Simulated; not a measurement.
ZnS in the zinc blende type, held in plane at the (001) lattices named and relaxed along the normal. Left out are strains over 5 % and unequal in-plane strains.

Values marked by level come from PBE (plane waves to 420 eV, PAW); r2SCAN (plane waves to 500 eV, PAW); PBE with spin-orbit coupling (plane waves to 420 eV, PAW); HSE06 (plane waves to 420 eV, PAW); HSE06 with spin-orbit coupling (plane waves to 420 eV, PAW). Geometries and values that name no level are of the first. Values not marked SOC have no spin–orbit coupling. HSE06 ran on meshes of its own (6×6×4, 5×5×4, 5×5×3, 4×4×3); its edges and gaps are taken over the mesh and over extra points off it, mostly where PBE has its edges.

```
in-plane lattice of  in-plane strain (%)  strain along the normal (%)
-------------------  -------------------  ---------------------------
BeSe                              -4.880                         5.44
ZnS -1 %                          -1.000                         1.14
Si                                0.5200                        -0.60
ZnS +2 %                           2.000                     withheld
ZnSe -3 %                          2.160                        -2.53
ZnSe -2 %                          3.210                        -3.80
BeTe                               4.050                        -4.83
MgS                                4.680                        -5.60
```

Question: Fit y = a + b x to the rows shown by least squares, with x the second column and y the third, and predict the withheld row.

Answer: The fit gives a = -0.097 and b = -1.16, with a root-mean-square miss of 0.079 on the rows shown. At x = 2.000 it predicts -2.42; the run gives -2.34, a miss of -0.08.
